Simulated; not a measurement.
Al (fcc), Σ17 (530) [001] symmetric tilt. One Fe atom replaces one Al atom in a bicrystal of 48 atoms (one solute to 48 Å² of one boundary, a high coverage); atoms relaxed, cell held. Energies count from the site farthest from both boundaries, which lies only 4.4 Å away; negative means that the solute is drawn to the site. The cell is neutral. k-points: Γ-centred 3×8×2 mesh; occupations: Fermi-Dirac, 0.10 eV; spin-polarised, moments started parallel. Spin-orbit coupling is left out.

Sites tried, by distance from the nearest boundary plane (Å): 0.00, 0.00, 1.28, 1.44.

Q: Does Fe segregate by PBE, and with what energy at each site?

A: 0.00 Å: 0.03 eV; 0.00 Å: 0.42 eV; 1.28 Å: -0.89 eV; 1.44 Å: -0.08 eV. The most favoured site tried binds it by 0.89 eV.
